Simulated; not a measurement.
A structure of BN 3C slid on a glide plane off equilibrium:

```xyz
12
Lattice="2.5631 0.0000 0.0000 -1.2815 2.2197 0.0000 0.0000 1.8497 12.5563" Properties=species:S:1:pos:R:3 pbc="T T T"
B      0.0000     0.0000     0.0000
N      0.0000     0.0000     1.5695
B      0.0000     1.4798     2.0927
N      0.0000     1.4798     3.6623
B      0.0000     2.9596     4.1854
N      0.0000     2.9596     5.7550
B      0.0000     0.0000     6.2782
N      0.0000     0.0000     7.8477
B      0.0000     1.4798     8.3709
N      0.0000     1.4798     9.9404
B      0.0000     2.9596    10.4636
N      0.0000     2.9596    12.0331
```

Method: PBE (plane waves to 420 eV, PAW). No spin–orbit coupling. Its k-point mesh 9×9×2, Fermi–Dirac width 0.01 eV.

Q: What forces act on the atoms (eV/Å, in the order given)?

A: 
```json
[
 {"atom": "B1", "Fx": "0.000", "Fy": "-12.981", "Fz": "5.683"},
 {"atom": "N2", "Fx": "0.000", "Fy": "-0.425", "Fz": "0.113"},
 {"atom": "B3", "Fx": "0.000", "Fy": "-0.076", "Fz": "0.093"},
 {"atom": "N4", "Fx": "0.000", "Fy": "-0.014", "Fz": "-0.026"},
 {"atom": "B5", "Fx": "0.000", "Fy": "0.001", "Fz": "0.019"},
 {"atom": "N6", "Fx": "0.000", "Fy": "-0.001", "Fz": "-0.013"},
 {"atom": "B7", "Fx": "0.000", "Fy": "0.001", "Fz": "0.013"},
 {"atom": "N8", "Fx": "0.000", "Fy": "0.000", "Fz": "-0.011"},
 {"atom": "B9", "Fx": "0.000", "Fy": "0.011", "Fz": "0.004"},
 {"atom": "N10", "Fx": "0.000", "Fy": "0.052", "Fz": "-0.156"},
 {"atom": "B11", "Fx": "0.000", "Fy": "0.120", "Fz": "-0.017"},
 {"atom": "N12", "Fx": "0.000", "Fy": "13.310", "Fz": "-5.702"}
]
```
